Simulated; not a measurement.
Starting geometry of a relaxation of a model of amorphous Ge$_{24}$Sb$_{12}$Te$_{30}$N$_{3}$, as a machine-learned potential (CHGNet) left it. It is a model cell: composition and starting density were chosen by hand, and all elements were melted together.

```xyz
69
Lattice="12.7988 0.0000 0.0000 0.0000 12.7988 0.0000 0.0000 0.0000 12.7988" Properties=species:S:1:pos:R:3 pbc="T T T"
Ge     2.9446     7.0090    10.7415
Ge    11.9644     5.5660     3.3729
Ge     4.7645     5.6942     3.3703
Ge     9.0684     0.2779     5.9133
Ge     9.8316    11.0214     3.5156
Ge    10.9762     9.3270     7.3010
Ge     1.5953     1.1954    12.2510
Ge     8.8224     4.3600     3.7759
Ge    12.6665     7.7451    10.9458
Ge     0.0577     9.5531     0.9213
Ge     7.7445     3.3373    11.7347
Ge     9.8813     5.8161     8.8494
Ge     1.8884     8.1044     5.3732
Ge    12.7737     3.7266    10.5143
Ge     0.7421     0.1450     3.0754
Ge     8.6037    12.4119     9.7338
Ge     4.0852     9.1214     8.7872
Ge     9.4426     6.8877     2.0163
Ge     6.1413     7.3558    10.8816
Ge    11.8157     7.3514     8.6190
Ge     6.8574    12.7340     0.9219
Ge     1.6105     4.1312     0.6575
Ge     6.4878     8.8239     2.0531
Ge    11.4230     2.4462     0.4338
Sb     5.2880     2.1104     0.1647
Sb     0.5736     6.1226     6.7924
Sb     8.8987     1.8393     8.1987
Sb     2.3797     1.6312     6.4330
Sb     3.5032    11.7961     5.7163
Sb     3.7051    11.3156     1.3688
Sb     7.6570     9.8490    10.2918
Sb     4.8718     1.3446     8.8258
Sb    10.3652     9.1375    11.2277
Sb     4.6732     5.0962     7.2218
Sb    12.3405     2.4155     6.2378
Sb    11.7405     1.5985     9.0079
Te     1.7131     9.9660     3.0629
Te     9.0343     0.8230    12.1766
Te     7.8534     7.4503     8.4991
Te     5.5369    10.9067     3.6012
Te     9.8508     4.2842     6.6222
Te    10.1308     4.7721    11.3325
Te     0.1025     6.6868     0.7959
Te     8.4782     0.6636     3.2916
Te     2.1859     4.8234     8.8181
Te     5.4896    11.2082    11.8979
Te    12.2146     2.6371     3.1534
Te     9.1368     9.6977     1.0422
Te     3.1546     1.3884     2.1525
Te     8.6206    10.3890     5.9847
Te     5.5366    11.5583     7.8313
Te     2.2014     5.3042     4.3433
Te     4.2952     7.4713     1.4080
Te     5.0969     2.4909     5.8691
Te     1.7527    10.1545     7.2581
Te     3.7850     4.4213    11.9270
Te     4.5869     7.7281     6.2410
Te    11.6349     8.0319     4.9845
Te     2.0188     0.8087     9.3929
Te    11.1624    11.3752     9.3886
Te     6.9022     4.0959     1.5330
Te     7.3814     7.0404     4.0167
Te     6.5850     3.7142     9.2224
Te     1.6470     9.6723    11.3910
Te    12.3222    12.3830     0.5977
Te    11.7605    12.3800     5.3411
N      4.4991     7.8047    10.0808
N      0.5076     2.9050    12.2787
N     10.1418     5.3991     2.9124
```

Computed with PBE-D3(BJ), scalar-relativistic without spin-orbit coupling, PAW (unnamed code default set, large-core Te) (plane waves to 420 eV). Sampling: one k-point at (1/4, 1/4, 1/4); Fermi-Dirac width 0.05 eV; collinear spin, started from a total moment of 1 μB (the moments died out). One k-point is coarse where levels lie close to the Fermi energy, as here: forces can move by some tenths of an eV/Å on a denser mesh. The cell may change its volume and shape.

Cut-offs for bonds: Ge-Ge 2.81 Å, Ge-Sb 3.03 Å, Ge-Te 3.02 Å, Ge-N 2.29 Å, Sb-Sb 3.25 Å, Sb-Te 3.24 Å, Sb-N 2.52 Å, Te-Te 3.23 Å, Te-N 2.51 Å, N-N 1.70 Å. Two Ge, Sb or Te atoms that share two N neighbours don't count as bonded, nor two that share one unless they lie closer than Ge-Ge 2.57 Å, Ge-Sb 2.77 Å, Ge-Te 2.76 Å, Sb-Sb 2.97 Å, Sb-Te 2.96 Å, Te-Te 2.95 Å.

Question: What does the relaxation do?

Answer: The energy falls by 152 meV/atom in 84 steps, and the largest force component goes from 0.93 to 0.022 eV/Å. Self-consistency was reached. The volume changes by -9.3 %, to 1901.9 Å³ (the energy change holds a step of up to some meV/atom where a fresh plane-wave basis is taken at the new cell). Stress components of up to 0.0 GPa stay. Mean coordination at one set of cut-offs (bonds between metal atoms included): Ge 3.71 to 3.29, Sb 4.50 to 3.75, Te 3.23 to 2.87, N 3.33 to 3.33.

Question: Which 6 atoms move most, and how (Å, apart from the cell's own change and a common shift)?

Answer: 
```json
[
 {"atom": "Ge21", "dx": "0.47", "dy": "-2.06", "dz": "0.11"},
 {"atom": "Te51", "dx": "0.09", "dy": "1.71", "dz": "-0.10"},
 {"atom": "Ge18", "dx": "-1.00", "dy": "-1.04", "dz": "-0.89"},
 {"atom": "Ge8", "dx": "0.70", "dy": "-1.19", "dz": "-0.85"},
 {"atom": "Ge23", "dx": "-0.27", "dy": "0.29", "dz": "1.57"},
 {"atom": "Ge4", "dx": "-1.32", "dy": "-0.21", "dz": "-0.89"}
]
```
